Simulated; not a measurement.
tetragonal MoSi2 (1 1 0) on silicon (0 0 1), half a monolayer of Se at both interfaces (film strained to the substrate, started from cuts of the bulks and a machine-learned relaxation; slabs Si72 and Mo20Si40Se6, which can lie off the formulas)

A periodic stack without vacuum, tetragonal MoSi2 (1 1 0) on silicon (0 0 1), half a monolayer of Se at both interfaces (film strained to the substrate, started from cuts of the bulks and a machine-learned relaxation; slabs Si72 and Mo20Si40Se6, which can lie off the formulas): substrate slab Si72, film Mo20Si40Se6, surface cells [[2, 0], [2, 3]] and [[2, 1], [-1, 2]], film strained by -1.7 and +2.0 %, outermost planes Si/Si and MoSi/MoSi as cut, which need not be the usual terminations and can put a slab off its formula.

The start was prepared with a machine-learned potential, and the result is one local minimum, with the in-plane cell held and forces under 0.04 eV/Å; the film can end far from its bulk form.

All values below come from PBE (plane waves to 420 eV, PAW). No spin–orbit coupling; the runs are not spin-polarised; PBE gaps are too small against experiment. Its k-point mesh 4×3×1, Fermi–Dirac width 0.05 eV.

The interface area comes out as 89.8 Å² and the period is 27.10 Å. The heights between the nearest atoms of the two slabs at the two interfaces is -0.04 and 0.87 Å, the Mo–Si contacts across the interfaces within 1.22 times the sum of covalent radii comes out as 9, mean 2.73 Å and the Si–Si contacts across the interfaces within 1.22 times the sum of covalent radii is 5, mean 2.61 Å. The Se–Si contacts across the interfaces within 1.22 times the sum of covalent radii comes out as 4, mean 2.49 Å, the hole barrier (PBE, at the middle of a substrate layer that carries a field) is 0.24 eV and the electron barrier (PBE, at the middle of a substrate layer that carries a field) is 0.37 eV. The slope of the mean potential energy in the substrate is +1.3 MV/cm × e.

```xyz
138
Lattice="7.7358 -0.0001 -0.0030 -3.8678 11.6031 0.1392 2.8831 0.6919 27.1139" Properties=species:S:1:pos:R:3 pbc="T T T"
Si     4.0424    11.6520     1.7159
Si    -0.1372    11.6871     1.9757
Si    -0.2240     3.8936     1.8890
Si     3.9903     3.8427     1.6482
Si    -0.0862     7.8566     1.7695
Si     3.9962     7.8509     1.6053
Si    -1.7721    11.1653     0.2472
Si     1.9202    12.3808     1.0398
Si     1.8574     4.7351     1.1462
Si     5.8741     3.0623     0.2219
Si     1.8894     7.1258     0.6935
Si    -1.8020     8.6209     0.2168
Si     5.7672     1.9081     4.4106
Si     1.8800     1.9931     4.5696
Si     5.6929     5.8451     4.6271
Si     1.8934     5.8352     4.3338
Si    -1.9630     9.7014     4.5076
Si     1.9730     9.7183     4.5476
Si     0.0449     1.9094     3.1150
Si     3.7405     2.0183     3.1562
Si    -0.2406     5.9076     3.1597
Si     3.9754     5.8669     3.0097
Si     0.0341     9.7116     3.2317
Si     3.8575     9.7200     3.0916
Si     3.8523    11.6041     7.3269
Si    -0.0351    11.5854     7.3242
Si    -0.0415     3.8688     7.2080
Si     3.8309     3.8408     7.1976
Si    -0.0164     7.7631     7.2124
Si     3.8105     7.7591     7.2585
Si    -1.9596    11.5904     5.9527
Si     1.9128    11.6140     5.9646
Si     1.8880     3.9530     5.8361
Si     5.7656     3.8199     5.8354
Si     1.9239     7.7368     5.8178
Si     5.7392     7.8057     5.9180
Si     5.7717     1.8703     9.9234
Si     1.9012     1.9034     9.9998
Si     5.7713     5.7964     9.9051
Si     1.9014     5.7612     9.8581
Si    -1.9707     9.6376    10.0596
Si     1.8959     9.6532    10.0505
Si     7.7286     1.9180     8.5783
Si     3.8117     1.9007     8.5805
Si    -0.0481     5.8117     8.5363
Si     3.8525     5.7827     8.5396
Si    -0.0293     9.6471     8.6733
Si     3.8206     9.6615     8.6812
Si     3.8271    11.5392    12.9066
Si    -0.0171    11.5381    12.8865
Si     7.6558     3.8866    12.6193
Si     3.8817     3.9259    12.5920
Si     0.0119     7.5565    12.6539
Si     3.7883     7.5945    12.6835
Si    -1.9673    11.5463    11.5062
Si     1.9071    11.5476    11.4834
Si     1.8942     3.9045    11.2966
Si     5.7771     3.8427    11.2123
Si     1.9081     7.6329    11.2684
Si     5.7597     7.6546    11.3614
Si     5.7625     2.4717    15.4295
Si     1.8980     2.7538    15.3417
Si     5.7599     6.3019    15.4945
Si     1.8891     5.1536    15.4155
Si     5.7869     8.6927    15.3291
Si     1.9167     9.0729    15.6435
Si     7.6963     2.0314    14.0405
Si     3.8337     2.0758    14.0064
Si    -0.0353     5.7135    14.1321
Si     3.8148     5.7270    14.1304
Si    -0.0126     9.3739    14.1127
Si     3.8406     9.4169    14.1493
Mo     5.7917     3.3326    17.8295
Mo     5.7846     8.0223    17.7766
Mo     1.9462     1.2859    17.7308
Mo     1.9142     5.7682    17.8685
Mo     1.8855    10.4573    17.9845
Mo     5.7816     1.1077    20.1302
Mo     5.7902     5.6894    20.0296
Mo     5.7769    10.3972    20.0882
Mo     1.9210     3.4265    20.0927
Mo     1.9184     8.0561    20.0648
Mo     1.8898    10.3497    22.4213
Mo     5.7965     3.3693    22.3766
Mo     5.7892     8.0378    22.2491
Mo     9.6676     1.0888    22.3201
Mo     1.9454     5.7090    22.3647
Mo     1.7395     8.0781    24.7117
Mo     5.8438     0.9191    24.7025
Mo     5.8497     5.7593    24.5301
Mo     5.7047    10.3235    24.5806
Mo     1.9230     3.3181    24.6812
Si     8.3699     3.4763    17.7525
Si     0.6157     8.0222    17.7712
Si     4.5010     1.1562    17.9413
Si     4.4864     5.6645    17.7037
Si     4.4141    10.1206    17.9651
Si     7.0907     5.6656    17.7114
Si    -0.6444    10.2438    17.8838
Si     3.2159     3.4808    17.7674
Si     3.1808     7.9859    17.7332
Si     7.0639     1.1809    17.9479
Si     8.4067     1.1025    20.0480
Si     0.6399     5.7311    20.0525
Si     0.6217    10.3773    20.1545
Si     4.5087     3.4098    20.0653
Si     4.5007     8.0204    20.0391
Si     7.0808     3.4092    20.0554
Si     7.0583     8.0305    20.0703
Si     3.1764     1.1094    20.0619
Si     3.2050     5.7286    20.0473
Si     3.1774    10.3891    20.1754
Si     4.5318    10.3392    22.3873
Si     8.3858     3.3832    22.3938
Si     0.6279     8.0325    22.3880
Si     4.5092     1.0316    22.3956
Si     4.5482     5.6937    22.3171
Si     7.0638     1.0180    22.3297
Si     7.0646     5.7394    22.3224
Si    -0.6912    10.3408    22.4329
Si     3.1971     3.4158    22.3512
Si     3.1850     8.0624    22.3811
Si     4.6061     8.0871    25.4676
Si     8.3952     1.2160    24.4692
Si     8.3823     5.4645    24.4888
Si     0.5616    10.3334    24.8565
Si     4.5323     2.9782    24.4880
Si     3.2046    10.0224    24.4921
Si     6.9936     3.3642    24.7478
Si     6.9116     8.1347    24.5270
Si     3.1276     0.9479    24.7278
Si     3.3856     6.3058    24.3973
Se     4.4135    11.5833    16.1253
Se    -0.8969    11.5680    15.8413
Se     1.6736    11.5264    15.6373
Se     4.0531    11.4041    26.4816
Se     3.9627     4.6284    26.0548
Se     7.8152     6.6338    26.4234
```
